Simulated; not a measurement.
**ZnGeP2: energy against strain**

ZnGeP2 (chalcopyrite, I-42d, 19.179 Å³/atom and stress up to 0.01 GPa in the relaxed cell, c along z) under a strain ε along a (axis x), the other axes held. LDA in a plane-wave DFT program (PAW, default set), 420 eV, 9×9×9 Γ-centred mesh, Fermi-Dirac smearing 0.05 eV; ions are relaxed, or left where forces stay under 0.02 eV/Å, within the symmetry of each cell.

Here s stands for strain and y for E less E0.

| strain (%) | E less E0 (meV/atom) |
|---|---|
| -3.00 | ? |
| -1.50 | 1.89 |
| -0.75 | 0.47 |
| 0.00 | 0.00 |
| 0.75 | 0.47 |
| 1.50 | 1.86 |

The 5 complete rows are fitted with a parabola, y against s. Least squares gives y = 0.001 - 0.0080·s + 0.8330·s². Residuals (row less fit): 0.003, -0.006, -0.001, 0.006, -0.003; standard error 0.007 (degrees of freedom: 2). Twice the quadratic coefficient over the volume, 2 × 0.8330 meV × 10⁴ × 0.1602 / 19.179 Å³, is the elastic constant C11 = 139.2 ± 0.5 GPa (± standard error of the fit, which holds the terms cut off).

Question: Estimate the missing y (s = -3.00); what did the run itself give?

Answer: y = 0.001 - 0.0080 × (-3.00) + 0.8330 × (-3.00)² = 7.522 meV/atom. The calculation gives 7.66 meV/atom, 0.138 meV/atom above the prediction (1.8 % of the range of y in the table). The row lies outside the fitted rows, so this is an extrapolation. From the scatter of the fitted rows alone, a prediction at this place has a standard error of 0.028 meV/atom, so the miss is 4.9 times that.

A polynomial of degree 3 through the 8 other runs of the series gives 7.67 there, so most of the miss is curvature that the fit leaves out. Rows are the converged runs of the series near zero and its far end; series whose fitted rows scatter by over a few per cent of the range, as at a crossing or softening among them, aren't shown in this form, nor equations of state whose B0' disagrees with the runs' pressures. Most that stay on the fit to the last digits aren't either.
